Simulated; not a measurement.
By PBEsol, the system below comes out a metal.

Data:

```xyz
1
Lattice="2.4573 0.0000 0.0000 0.0000 2.4573 0.0000 1.2287 -1.2287 1.7376" Properties=species:S:1:pos:R:3 pbc="T T T"
Ni     0.0000     0.0000     0.0000
```

Space group of this cell: Fm-3m, fcc (Cu type). The cell is taken as given; by PBEsol its mean pressure is -2.3 GPa.

Signs of the converged moments (0: under 0.4 μB), in the order of the atoms: +.

All values below come from PBEsol (plane waves, PAW).

The current runs along the normal of the first two printed vectors; no spin-orbit coupling. Scaled by the factor s: both lengths across the current (ions clamped). The meshes follow the cell: 32×32×32 and 38×38 across at s = 0.98, 32×32×32 and 38×38 across at s = 1.00, 32×32×32 and 36×36 across at s = 1.02.

```tsv
s	mean pressure (GPa)	ballistic conductance per area (both spins) (× 10¹⁵ S/m²)
0.98	7.5	1.99
1.00	-2.3	1.91
1.02	-10.2	?
```

### Question
Take the slope of the ballistic conductance per area (both spins) against ln s from the two given rows, extrapolate to s = 1.02, and say what the run there gives.

### Answer
Slope = (1.99 − 1.91) / ln 0.98 = -3.96 × 10¹⁵ S/m². The line gives 1.91 + (-3.96) × ln 1.02 = 1.83 × 10¹⁵ S/m². The run gives 1.86 × 10¹⁵ S/m², slightly over the line. The conductance still falls, but by less than the line predicts; the rounded values are too coarse to say by what share.
